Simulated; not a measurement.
(CdS)7/(KF)9 rock salt (001) superlattice on KF (CdS held in this type, which need not be the stable form), space group P4/mmm.

```
CELL_PARAMETERS angstrom
      3.83252     0.00000     0.00000
      0.00000     3.83252     0.00000
      0.00000     0.00000    44.36798
ATOMIC_POSITIONS crystal
  Cd 0.00000 0.00000 0.00339
  S  0.50000 0.50000 0.00324
  Cd 0.50000 0.50000 0.06480
  S  0.00000 0.00000 0.06523
  Cd 0.00000 0.00000 0.12796
  S  0.50000 0.50000 0.12778
  Cd 0.50000 0.50000 0.19044
  S  0.00000 0.00000 0.19044
  Cd 0.00000 0.00000 0.25293
  S  0.50000 0.50000 0.25310
  Cd 0.50000 0.50000 0.31608
  S  0.00000 0.00000 0.31565
  Cd 0.00000 0.00000 0.37749
  S  0.50000 0.50000 0.37764
  K  0.50000 0.50000 0.44703
  F  0.00000 0.00000 0.44474
  K  0.00000 0.00000 0.50697
  F  0.50000 0.50000 0.50756
  K  0.50000 0.50000 0.56831
  F  0.00000 0.00000 0.56815
  K  0.00000 0.00000 0.62932
  F  0.50000 0.50000 0.62937
  K  0.50000 0.50000 0.69044
  F  0.00000 0.00000 0.69044
  K  0.00000 0.00000 0.75156
  F  0.50000 0.50000 0.75152
  K  0.50000 0.50000 0.81257
  F  0.00000 0.00000 0.81274
  K  0.00000 0.00000 0.87391
  F  0.50000 0.50000 0.87333
  K  0.50000 0.50000 0.93386
  F  0.00000 0.00000 0.93614
```

The numbers are results of PBE (plane waves to 420 eV, PAW), not measurements. Spin–orbit coupling is left out; PBE gaps are too small against experiment. Its k-point mesh 8×8×1, Fermi–Dirac width 0.01 eV.

### Question
List the levels next to the gap at Γ of this cell's own (folded) zone, from the top of the valence band (the table ends after a fixed count of bands, which can cut a degenerate set).

### Answer
| band | E − E_v (eV) |
|---|---|
| v4 | -1.044 |
| v3 | -1.044 |
| v2 | -0.907 |
| v1 | -0.907 |
| c1 | 0.441 |
| c2 | 0.855 |
| c3 | 0.856 |
| c4 | 1.541 |
